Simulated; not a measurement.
Consider the formation energy of ZrN (rock salt, Fm-3m) from the elements. Reaction: Zr (hcp) + 1/2 N2 (gas) → ZrN (rock salt). The sign is products less reactants. The value is per atom of the solid.

ZrN (rock salt, Fm-3m), 2 atoms in the cell; metallic (partly filled levels) with PBE. Conventional cell: a = 4.594 Å, b = 4.594 Å, c = 4.594 Å, α = 90.00°, β = 90.00°, γ = 90.00°.

Setting: static, neutral cells (PAW) whose structures rest at the PBE level. The program runs with its default PAW set. Other levels take these structures. The lattices are those relaxed with PBE, so at other levels the solids can be strained, which adds to the spread. A dispersion term (D3(BJ), or D4 for r2SCAN) was computed beside these levels and is taken off wherever the name lacks it.

Measured enthalpy at 298 K, from tabulated formation enthalpies: -1.89 eV/atom (as tabulated in arXiv:2310.18187). It holds thermal and zero-point parts that the computed values lack, which would shift all levels alike, taken here as about 0.04 eV/atom at most.

Task: How far does each level (PBE, LDA, PBEsol, RPBE, r2SCAN) fall from the measured value, and which comes closest?

Result: 
```tsv
Method	computed (eV/atom)	computed less measured
PBEsol	-1.94	-0.05
r2SCAN	-1.95	-0.06
PBE	-1.73	0.16
LDA	-2.15	-0.26
RPBE	-1.55	0.34
```

PBEsol comes closest here; RPBE misses by 0.34 eV/atom.
